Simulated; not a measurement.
Starting geometry of a relaxation of a model of amorphous In₉Al₉Zn₉O₃₆. The model was made by molecular dynamics with a machine-learned potential (CHGNet), and its cell is already close to the PBE volume, so the small changes below don't measure that potential's accuracy. It is a model cell: composition and starting density were chosen by hand, and all elements were melted together.

```xyz
63
Lattice="9.2896 0.0000 0.0000 0.0000 9.2896 0.0000 0.0000 0.0000 9.2896" Properties=species:S:1:pos:R:3 pbc="T T T"
In     5.2163     1.7716     7.2906
In     6.3830     7.7028     7.8855
In     7.3171     0.8804     1.1451
In     8.4853     4.7287     0.4650
In     3.1934     7.9302     6.0342
In     1.0678     9.0146     2.8188
In     5.5849     5.4566     5.1848
In     6.3321     8.8109     4.3355
In     9.2338     7.4922     5.8239
Al     7.4885     2.7872     3.5362
Al     2.3676     1.0040     7.5333
Al     2.6685     5.5951     0.9080
Al     0.7660     2.3984     5.4474
Al     4.9820     4.0002     2.3746
Al     5.1022     4.5813     8.5796
Al     3.3576     2.4265     1.0770
Al     1.9727     5.1410     5.0293
Al     3.9344     7.0084     3.1741
Zn     1.6484     4.7360     7.7707
Zn     8.4001     6.0092     3.6098
Zn     1.0349     3.3177     2.6553
Zn     3.3623     1.2368     3.9708
Zn     6.1622     6.7223     1.4651
Zn     8.2544     0.8709     7.3625
Zn     7.8380     4.1301     6.5758
Zn     3.5635     8.6788     0.5931
Zn     0.6426     7.8454     9.0994
O      1.5848     6.2661     6.3865
O      6.2488     4.0612     3.6123
O      3.9171     2.7289     2.8740
O      6.4668     0.2072     6.3649
O      3.5222     5.8117     4.4881
O      6.6980     1.2329     3.1167
O      5.6494     3.8820     6.9460
O      8.3314     2.7851     5.1094
O      2.6572     7.3151     1.8843
O      7.7039     5.8279     5.5642
O      1.9283     3.6319     5.9550
O      1.0476     5.9809     0.1272
O      5.6393     8.4789     0.5091
O      6.9607     1.6432     8.5591
O      2.7226     0.8009     1.6242
O      3.4818     5.2751     8.5930
O      5.0831     3.3794     0.6854
O      0.7706     1.2716     6.8258
O      7.9383     6.1226     1.8028
O      2.4282     8.6049     8.1497
O      2.1934     3.8245     1.1921
O      4.1448     8.6863     4.0126
O      9.0831     3.8750     7.9865
O      4.9844     6.9817     6.5529
O      3.5475     0.9429     6.1558
O      6.4592     5.7257     8.8802
O      0.7948     4.9685     3.7572
O      9.1390     9.1189     1.1152
O      5.7757     6.9107     3.4930
O      8.4005     2.9958     1.9866
O      3.4083     1.9837     8.5662
O      8.4805     8.1179     7.7004
O      1.6078     8.2468     4.6935
O      8.3638     8.1659     4.0299
O      4.3306     5.5964     1.9277
O      1.3057     1.7186     3.8889
```

All values below come from PBE, scalar-relativistic without spin-orbit coupling (plane waves to 420 eV, PAW). Sampling: the zone centre alone; Fermi-Dirac width 0.02 eV; no spin polarisation. The cell may change its volume, not its shape.

Bonds are counted up to In-In 3.12 Å, In-Al 2.89 Å, In-Zn 2.90 Å, In-O 2.88 Å, Al-Al 2.66 Å, Al-Zn 2.67 Å, Al-O 2.20 Å, Zn-Zn 2.68 Å, Zn-O 2.42 Å, O-O 1.58 Å. Two cations that share two anions don't count as bonded, nor two that share one unless they lie closer than In-In 3.04 Å, In-Al 2.81 Å, In-Zn 2.82 Å, Al-Al 2.59 Å, Al-Zn 2.60 Å, Zn-Zn 2.61 Å.

Task: What does the relaxation do?

Result: The energy falls by 2 meV/atom in 11 steps, and the largest force component goes from 0.29 to 0.012 eV/Å. Self-consistency was reached. The volume changes by -0.0 %, to 801.4 Å³ (the energy change holds a step of up to some meV/atom where a fresh plane-wave basis is taken at the new cell). Stress components of up to 1.5 GPa stay. Mean coordination at one set of cut-offs (metal atoms count anions alone where O, N, F or Cl are present): In 5.44 to 5.44, Al 4.33 to 4.33, Zn 4.22 to 4.22, O 3.50 to 3.50.

Task: How do the atoms move (Å, apart from the cell's own change and a common shift)?

Result: 
```
atom     dx     dy     dz
----  -----  -----  -----
In3    0.21   0.17   0.03
In6    0.14   0.01  -0.01
O46   -0.08  -0.10   0.04
O60   -0.04   0.10   0.07
O40   -0.06  -0.08  -0.06
O42   -0.04  -0.01  -0.10
O29   -0.06  -0.05   0.06
O61   -0.07  -0.07   0.01
Zn22   0.04   0.04   0.08
O54    0.01   0.07  -0.06
O51    0.03   0.07  -0.05
O55    0.06  -0.01   0.05
Zn25   0.00  -0.01   0.08
O62   -0.05  -0.05   0.01
O48   -0.05  -0.02  -0.05
O37   -0.02  -0.04   0.06
O49   -0.03   0.01  -0.06
Zn24  -0.01  -0.01  -0.06
O30   -0.05  -0.03  -0.01
Al10  -0.02  -0.01   0.06
O31    0.03   0.04  -0.03
O41    0.05   0.00   0.02
O35   -0.01  -0.02   0.05
O50    0.04  -0.01   0.04
Zn20  -0.02   0.04   0.02
In4    0.05   0.02   0.00
Zn26   0.04  -0.01  -0.03
Zn27   0.03   0.04  -0.01
Al14  -0.02  -0.04   0.01
O32   -0.01   0.03   0.04
O39   -0.02   0.04   0.02
In8   -0.04  -0.01  -0.02
O63    0.00   0.03  -0.04
O53    0.00  -0.02  -0.04
In1    0.03  -0.02   0.01
O28   -0.04   0.00  -0.01
O33    0.04  -0.02   0.00
O58    0.04   0.00  -0.02
Al16  -0.03  -0.02  -0.02
O57   -0.01   0.00   0.04
O38   -0.01   0.01  -0.04
O47    0.00   0.00  -0.04
O34   -0.01  -0.03   0.02
O52    0.01   0.01  -0.03
In9   -0.03   0.02   0.01
Al17  -0.03   0.01  -0.02
In5   -0.02  -0.03  -0.01
Al11   0.02   0.00  -0.03
Zn23  -0.02  -0.01  -0.03
Zn19   0.00   0.03   0.00
Al18   0.02  -0.02  -0.02
In7    0.01   0.00   0.03
In2    0.01  -0.02   0.01
Zn21   0.01   0.02   0.01
Al13   0.01  -0.01  -0.02
Al12  -0.02  -0.01   0.01
O56    0.00  -0.01  -0.02
Al15  -0.01   0.00   0.01
O59    0.00   0.00   0.02
O43   -0.01   0.01   0.00
O45    0.00   0.01   0.01
O36   -0.01   0.00   0.01
O44    0.00  -0.01   0.00
```
